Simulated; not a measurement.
Take ZnS in the zinc blende structure (space group F-43m, No. 216; a = 5.357 Å) as the base. Axes: x, y, z lie along the cube axes.

Calculations: PBEsol/PAW, without spin-orbit coupling.

For the base:

```
Property    Value
--------  -------
Band gap  2.09 eV
```

Modification: a pure shear with ε_xy = ε_yx = 0.0029, atoms relaxed at fixed cell.

Question: What does the calculation give for the stress after the change?

Answer: The stress (xx, yy, zz, yz, xz, xy; compression positive) is (-0.01, -0.01, -0.01, 0.00, 0.00, -0.28) GPa.

Question: What happens to the band gap?

Answer: The band gap shrinks by 0.02 eV (2.09 eV → 2.07 eV).

The cells carry an imposed strain or load. No phonon test of stability was made.
